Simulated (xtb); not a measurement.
xtb 6.7.1, GFN2-xTB: W(NtBu)(S)(NMe2)(Me) (C[N](C)[W]([CH3])(=[S])=[N]C(C)(C)C), 29 atoms. The geometry is a generated start, not checked to be a minimum at this level.

```json
{
 "method": "GFN2-xTB",
 "--acc": "1 (default)",
 "--etemp (K)": "300 (default)",
 "detailed input (--input)": "none: ANC optimiser, Lindh (1995) Hessian, microcycle=20, maxdispl=1.0, hlow=0.01 (default)",
 "basis_functions": "74",
 "valence_electrons": "68"
}
```

```xyz
29

W      0.4075     0.6781     0.8743
N     -0.4413    -0.4745    -0.1781
C     -0.8742    -1.7862    -0.4648
C      0.3467    -2.7188    -0.3295
C     -1.9261    -2.1594     0.5986
C     -1.4779    -1.8984    -1.8738
H      0.0605    -3.7565    -0.4823
H      1.1040    -2.4425    -1.0636
H      0.7713    -2.5990     0.6703
H     -2.2063    -3.2056     0.5146
H     -1.5009    -1.9694     1.5872
H     -2.8123    -1.5398     0.4726
H     -1.8307    -2.9103    -2.0527
H     -2.3125    -1.2082    -1.9761
H     -0.7282    -1.6485    -2.6204
S      1.5983    -0.3346     2.4100
N      1.3660     1.9950    -0.1754
C      1.4668     2.1921    -1.6046
C      2.3367     2.7990     0.5441
H      1.3550     3.2550    -1.8636
H      2.4454     1.8580    -1.9796
H      0.6764     1.6233    -2.1013
H      3.3609     2.5827     0.2057
H      2.1506     3.8717     0.3840
H      2.2704     2.5898     1.6236
C     -1.1898     1.6579     2.0393
H     -0.7226     2.3199     2.7912
H     -1.8160     0.9479     2.6033
H     -1.8777     2.2813     1.4469
```

Charge 0 and multiplicity 1 are set for this test and not shown to be the ground state.

The structure is relaxed from this start with --opt LEVEL for the levels crude, sloppy, loose, lax, normal, tight, vtight, extreme, once each. Up to the end of the extreme run atoms move by at most 0.61 Å along an axis.

### Question
What is the loosest level that ends within 1 meV of the extreme run, and how many cycles does it take?

### Answer
tight: 62 cycles against 122, ending 0.43 meV above.

| level | cycles | energy above the extreme run (meV) | gradient norm (eV/Å) |
|---|---|---|---|
| crude | 1 | 18 | 0.16 |
| sloppy | 1 | 18 | 0.16 |
| loose | 1 | 18 | 0.16 |
| lax | 7 | 12 | 0.088 |
| normal | 33 | 2.5 | 0.013 |
| tight | 62 | 0.43 | 0.0043 |
| vtight | 68 | 0.33 | 0.0036 |
| extreme | 122 | — | 0.0021 |
